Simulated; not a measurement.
**SiO2, pressure series**

Take SiO2 (space group P3_221, No. 154) as the base.

```cif
data_O6Si3
_chemical_formula_sum 'Si3 O6'
_space_group_name_H-M_alt 'P 1'
_space_group_IT_number 1
_cell_length_a 4.86585
_cell_length_b 4.86585
_cell_length_c 5.36522
_cell_angle_alpha 90.000
_cell_angle_beta 90.000
_cell_angle_gamma 120.000
loop_
_space_group_symop_operation_xyz
  'x, y, z'
loop_
_atom_site_label
_atom_site_type_symbol
_atom_site_fract_x
_atom_site_fract_y
_atom_site_fract_z
_atom_site_occupancy
Si1 Si 0.00000 0.46475 0.33333 1
Si2 Si 0.53525 0.53525 0.00000 1
Si3 Si 0.46475 0.00000 0.66667 1
O1 O 0.27611 0.41114 0.22119 1
O2 O 0.58886 0.86497 0.88785 1
O3 O 0.72389 0.13503 0.44548 1
O4 O 0.86497 0.58886 0.11215 1
O5 O 0.41114 0.27611 0.77881 1
O6 O 0.13503 0.72389 0.55452 1
```

Cell and atoms are relaxed at each pressure.

All numbers come from LDA (PAW; 420 eV plane waves; no SOC).

Two rows of this table had their results exchanged by mistake.

| pressure | volume per atom (Å³) | shortest distance (Å) | band gap |
|---|---|---|---|
| pressure −2 GPa | 11.93 | 1.607 | 5.91 eV |
| pressure −1 GPa | 12.62 | 1.609 | 5.73 eV |
| pressure 0.9 GPa | 13.15 | 1.610 | 5.60 eV |
| pressure 2.1 GPa | 11.61 | 1.606 | 6.00 eV |
| pressure 4.5 GPa | 11.09 | 1.603 | 6.17 eV |
| pressure 30 GPa | 8.62 | 1.586 | 6.93 eV |

Which two?

The rows for pressure −2 GPa and pressure 0.9 GPa: the volume has to fall steadily with pressure, so 13.15 Å³ belongs to pressure −2 GPa and 11.93 Å³ to pressure 0.9 GPa.

Load acts through the strain it causes; cell and atoms are relaxed under it. Whether these cells are dynamically stable was not tested. No other phases were tried under pressure.
